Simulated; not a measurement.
Hypothetical diamond Bi, response to strain

Take Bi in the diamond structure (space group Fd-3m, No. 227; a hypothetical phase, not in the database extracts checked; relaxed with 0.1 eV smearing) as the base.

```xyz
2
Lattice="0.0000 3.6440 3.6440 3.6440 0.0000 3.6440 3.6440 3.6440 0.0000" Properties=species:S:1:pos:R:3 pbc="T T T"
Bi     5.4660     5.4660     5.4660
Bi     3.6440     3.6440     3.6440
```

Cartesian axes are those of the cell as printed.

Strains are applied to the cell and any free atomic positions relax; under biaxial strain the out-of-plane vector relaxes too.

Levels (PAW): PBE (420 eV, no SOC); PBEsol (420 eV, spin-orbit coupling left out).

The base cell above is that of PBE; each level relaxes its own structures.

Notes on the quantities. energy relative to the base: free energy F.

```json
[
 {"case": "biaxial strain −3.64 %, plane normal [001], relaxed out of plane", "energy relative to the base, PBE": "+2.6 meV/atom", "energy relative to the base, PBEsol": "+0.4 meV/atom"},
 {"case": "uniaxial strain ε_xx = −1.20 %", "energy relative to the base, PBE": "+0.7 meV/atom", "energy relative to the base, PBEsol": "+0.7 meV/atom"},
 {"case": "strain tensor (xx, yy, zz, yz, xz, xy) = (+3.19, +0.93, −1.55, −0.28, +1.22, −0.89) %", "energy relative to the base, PBE": "+2.0 meV/atom", "energy relative to the base, PBEsol": "+1.7 meV/atom"}
]
```

The two levels differ by at most about 2.2 meV/atom. They disagree on the order of uniaxial strain ε_xx = −1.20 % and biaxial strain −3.64 %, plane normal [001], relaxed out of plane and of 1 more pair.

Whether these cells are dynamically stable was not tested.
